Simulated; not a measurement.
Take SnSe2 in the CdI2 type structure (space group P-3m1, No. 164; a = 3.8402 Å, c = 6.0066 Å; layered, stacked along the Cartesian z axis) as the base. Axes: x lies along a and z along c of the hexagonal cell.

Structures relaxed with PBE-D3(BJ) (PAW; 420 eV plane waves; spin-orbit coupling left out).

Base:

Simulated powder pattern, Co Kα, λ = 1.79026 Å (kinematic, ideal powder, no thermal factors, no anomalous dispersion; the 10 strongest lines at most, above 2 %, up to 2θ = 90°):

```tsv
2θ (°)	I/Imax (%)	hkl
17.14	31	(001)
35.84	100	(011)
47.36	52	(102)
55.57	32	(110)
58.61	7.6	(111)
62.91	15	(103)
67.91	16	(201)
75.95	13	(022)
80.47	7.8	(113)
88.81	6.3	(023)
```

Perturbation: uniaxial strain ε_xx = −2.00 %, all other strain components held at zero; the atoms relax in the strained cell.

After the change:

Simulated powder pattern, Co Kα, λ = 1.79026 Å (kinematic, ideal powder, no thermal factors, no anomalous dispersion; the 10 strongest lines at most, above 2 %, up to 2θ = 90°):

| 2θ (°) | I/Imax (%) | hkl |
|---|---|---|
| 17.14 | 46 | (001) |
| 35.84 | 51 | (011) |
| 36.27 | 100 | (1 0 -1) |
| 47.36 | 27 | (0 1 -2) |
| 47.70 | 52 | (102) |
| 55.89 | 32 | (110) |
| 56.81 | 15 | (2 -1 0) |
| 63.20 | 15 | (103) |
| 69.02 | 16 | (201) |
| 77.01 | 13 | (2 0 -2) |

The indices refer to the base's conventional cell; one index is shown for lines that coincide. The space group is now C2/m (No. 12).

Whether these cells are dynamically stable was not tested.
